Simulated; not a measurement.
Input and output of a relaxation of the atoms for Nb2O5 (C2/m, lowered to Cm at the start by moving one atom; 7 atoms in the cell).

Method: LDA (PW92), default PAW files made with PBE (plane waves).

The change in words: one atom moved by 0.15 angstrom; relax: default → atoms; relax.f_tol: default → 0.2 eV/Å. Reference geometry:
```xyz
7
Lattice="6.4712 -1.9198 0.0000 6.4712 1.9198 0.0000 -0.0585 0.0000 3.9981" Properties=species:S:1:pos:R:3 pbc="T T T"
Nb    10.9916     0.0000     3.7260
Nb     1.8923     0.0000     0.2721
O     10.9851     0.0000     1.9366
O      1.8988     0.0000     2.0615
O      0.0000     0.0000     0.0000
O      8.8666     0.0000     0.0217
O      4.0173     0.0000     3.9764
```

Reference input (self-consistent single point, DFT, LDA (PW92), plane waves, default PAW files made with PBE): basis.ecutwfc = 420 eV; kpoints.mp_grid.grid = 6 6 5; hamiltonian.xc = lda; hamiltonian.pseudopotentials = {kind: paw} (the program's default PAW files); scf.occupations.method = fixed. This run's input differs from it in these lines:

```diff
@@ -6,3 +6,3 @@
   atoms:
-    - { symbol: Nb, position: [0.853480, 0.853480, 0.931940] }
+    - { symbol: Nb, position: [0.853650, 0.853650, 0.969458] }
     - { symbol: Nb, position: [0.146520, 0.146520, 0.068060] }
@@ -25,2 +25,4 @@
     method: fixed
+relax:
+  f_tol: 0.2
 output:
```

Output, abridged:

```
   [... SCF lines of the steps left out ...]
relax step   1: F+E_penalty+E_count = -11667.40025292 eV  Δ(F+E_penalty+E_count) = +0.000e0 eV  max|allowed force component| = 1.025e0 eV/Å  Δτ_max = 0.0000 Å  (8 SCF iters, dr2 threshold 1.00e-4 eV, accepted)
relax step   2: F+E_penalty+E_count = -11667.43090414 eV  Δ(F+E_penalty+E_count) = -3.065e-2 eV  max|allowed force component| = 1.064e0 eV/Å  Δτ_max = 0.0383 Å  (6 SCF iters, dr2 threshold 6.57e-5 eV, accepted)
relax step   3: F+E_penalty+E_count = -11667.53921359 eV  Δ(F+E_penalty+E_count) = -1.083e-1 eV  max|allowed force component| = 4.173e-1 eV/Å  Δτ_max = 0.1242 Å  (7 SCF iters, dr2 threshold 7.08e-5 eV, accepted)
relax step   4: F+E_penalty+E_count = -11667.54568852 eV  Δ(F+E_penalty+E_count) = -6.475e-3 eV  max|allowed force component| = 1.718e-2 eV/Å  Δτ_max = 0.0162 Å  (8 SCF iters, accepted)
the relaxation is at rest under the 2 symmetry operations that the run kept from its start: a minimum is not shown …
Free energy (F): -11667.545689 eV
Internal energy: -11667.545689 eV  (E = F + TS)
E sigma→0 (E₀):  -11667.545689 eV
Fermi energy:    5.733281 eV
--- Forces (eV/Å), atoms counted from 1 ---
  atom   1  Nb    -0.01382096    -0.00000000    -0.00462269
  atom   2  Nb     0.00508057     0.00000000     0.00295745
  atom   3  O      0.01718256    -0.00000000     0.00361211
  atom   4  O     -0.00648860    -0.00000000     0.00033236
  atom   5  O      0.00551657     0.00000000    -0.00186307
  atom   6  O     -0.01242558    -0.00000000     0.00693311
   [... lines left out ...]
    - { symbol: O, position: [0.14921088243966127, 0.14921088243966127, 0.5118683381519009] }
    - { symbol: O, position: [3.496880075393237e-5, 3.496880075393112e-5, 0.00536885037435749] }
    - { symbol: O, position: [0.6856543587109314, 0.6856543587109314, 0.009282198060462567] }
    - { symbol: O, position: [0.31448874952083267, 0.31448874952083267, 1.0015023186645724] }
```

The run converged. 

Summary of the result:
* **Free energy E − TS (on the zero of these files)**: -11667.5457 eV
* **Top of the valence band (on the code's own zero)**: 5.73 eV
* **Gap on the k-point mesh**: 2.29 eV
* **Pressure**: -6.97 GPa
* **Largest force (vector length)**: 0.018 eV/Å
* **Relaxation steps**: 4

The starting cell comes from a database of computed structures (which also holds hypothetical and non-ambient phases and stackings), without a prior relaxation at this level. Its lattice was rescaled by up to half a per cent. For this run, on top of that: one atom moved by 0.15 angstrom. The program's pressure includes its estimate of the finite-basis (Pulay) stress. Without the estimate this run gives -7.77 GPa.

Cost on one core of a shared machine: roughly 80 s.

Keys are those of the program.
